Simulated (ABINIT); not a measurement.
ABINIT run on ZrCl3 (P6_3/mcm, 8 atoms in the cell): self-consistent single point.

Method: LDA (PW92), norm-conserving pseudopotentials (PseudoDojo nc-sr-04 LDA standard) (plane waves; ABINIT).

The change in words: lattice scaled by 0.98. Reference geometry:
```yaml
crystal:
  lattice:
    - [6.53576, 0.00000, 0.00000]
    - [-3.26788, 5.66013, 0.00000]
    - [0.00000, 0.00000, 6.04864]
  atoms:
    - { symbol: Zr, position: [0.00000, 0.00000, 0.50000] }
    - { symbol: Zr, position: [0.00000, 0.00000, 0.00000] }
    - { symbol: Cl, position: [0.68589, 0.00000, 0.75000] }
    - { symbol: Cl, position: [0.31411, 0.00000, 0.25000] }
    - { symbol: Cl, position: [0.68589, 0.68589, 0.25000] }
    - { symbol: Cl, position: [0.31411, 0.31411, 0.75000] }
    - { symbol: Cl, position: [0.00000, 0.68589, 0.75000] }
    - { symbol: Cl, position: [0.00000, 0.31411, 0.25000] }
```

Reference input (self-consistent single point, DFT, LDA (PW92), plane waves, norm-conserving pseudopotentials (PseudoDojo nc-sr-04 LDA standard)): pseudos = [Zr.upf, Cl.upf]; ecut = 70 Ry; ixc = 7; occopt = 7; tsmear = 0.1 eV; ngkpt = 5 5 5; nshiftk = 1; shiftk = 0 0 0; potentials = PseudoDojo nc-sr-04 LDA standard; nband = 42; kptopt = 1; nstep = 80. This run's input differs from it in these lines:

```diff
@@ -5,5 +5,5 @@
 rprim
-        12.3507962057    0.0000000489    0.0000000000
-        -6.1753981452   10.6961032466    0.0000000000
-         0.0000000000    0.0000000000   11.4302730265
+        12.1037801214   -0.0000002997    0.0000000000
+        -6.0518898012   10.4821812168    0.0000000000
+         0.0000000000    0.0000000000   11.2016671880
 natom 8
@@ -13,10 +13,10 @@
 xcart
-         0.0000000000    0.0000000000    5.7151365132
+         0.0000000000    0.0000000000    5.6008335940
          0.0000000000    0.0000000000    0.0000000000
-         8.4712876095    0.0000000335    8.5727047698
-         3.8795085962    0.0000000154    2.8575682566
-         4.2356437757    7.3363502894    2.8575682566
-         1.9397542848    3.3597530062    8.5727047698
-        -4.2356438338    7.3363502558    8.5727047698
-        -1.9397543114    3.3597529908    2.8575682566
+         8.3018617475   -0.0000002055    8.4012503910
+         3.8019183739   -0.0000000941    2.8004167970
+         4.1509310517    7.1896230692    2.8004167970
+         1.9009592685    3.2925578479    8.4012503910
+        -4.1509306957    7.1896232748    8.4012503910
+        -1.9009591054    3.2925579420    2.8004167970
 ecut 70 Ry
```

The program printed (abridged):

```
--- !BeginCycle
solver: {iscf: 7, nstep: 80, nline: 4, wfoptalg: 0, }
tolerances: {tolvrs: 1.00E-10, }
...

     iter   Etot(hartree)      deltaE(h)  residm     vres2
 ETOT  1  -200.14429205223    -2.001E+02 5.521E-02 4.779E+02
 ETOT  2  -200.27063768377    -1.263E-01 3.008E-02 1.299E+02
 ETOT  3  -200.28383259740    -1.319E-02 1.086E-02 4.610E+00
 ETOT  4  -200.28442048070    -5.879E-04 3.641E-03 2.266E+00
 ETOT  5  -200.28452967263    -1.092E-04 2.728E-03 4.197E-02
   [... 2 lines left out ...]
 ETOT  8  -200.28453213751    -1.636E-09 8.876E-04 2.699E-06
 ETOT  9  -200.28453213772    -2.067E-10 1.339E-03 3.092E-08
 ETOT 10  -200.28453213772    -9.862E-12 2.352E-03 4.005E-10
 ETOT 11  -200.28453213772     8.527E-13 1.953E-03 1.832E-11
 At SCF step   11       vres2   =  1.83E-11 < tolvrs=  1.00E-10 =>converged.

 Cartesian components of stress tensor (hartree/bohr^3)
  sigma(1 1)= -8.19671075E-06  sigma(3 2)=  0.00000000E+00
  sigma(2 2)= -8.19671075E-06  sigma(3 1)=  0.00000000E+00
  sigma(3 3)= -2.62448864E-05  sigma(2 1)=  1.35362477E-14

 ----iterations are completed or convergence reached----

 reduced coordinates (array xred) for    8 atoms
       0.000000000000      0.000000000000      0.500000000000
       0.000000000000      0.000000000000      0.000000000000
       0.685890000000      0.000000000000      0.750000000000
       0.314110000000      0.000000000000      0.250000000000
       0.685890000000      0.685890000000      0.250000000000
       0.314110000000      0.314110000000      0.750000000000
   [... lines left out ...]
 Fermi (or HOMO) energy (hartree) =   0.16189   Average Vxc (hartree)=  -0.33472
   [... lines left out ...]
total_energy        : -2.00284532137724E+02
total_energy_eV     : -5.45001928522012E+03
band_energy         : -2.38103573630521E+01
...

-Cartesian components of stress tensor (GPa)         [Pressure=  4.1815E-01 GPa]
- sigma(1 1)= -2.41155516E-01  sigma(3 2)=  0.00000000E+00
- sigma(2 2)= -2.41155516E-01  sigma(3 1)=  0.00000000E+00
- sigma(3 3)= -7.72151085E-01  sigma(2 1)=  3.98250090E-10

 Calculation completed.
```

The run converged in 11 iterations. Against the reference run the free energy falls by 14.8 meV/atom, the pressure goes from -3.10 to 0.42 GPa and the largest force goes from 0.461 to 0.223 eV/Å. Both runs are without spin polarisation, with evenly spaced Zr along c. The spacing between filled and empty levels on the mesh (0.426 and 0.430 eV) is no band gap: the Γ-centred 5 5 5 mesh misses the zone face kz = 1/2, where the screw axis makes bands touch in pairs, and the cell's 66 electrons leave one such pair half filled. In this state the crystal is a metal.

The starting cell comes from a database of computed structures (which also holds hypothetical and non-ambient phases and stackings), without a prior relaxation at this level. For this run, on top of that: lattice scaled by 0.98.

Cost on one core of a shared machine: roughly 8 min.
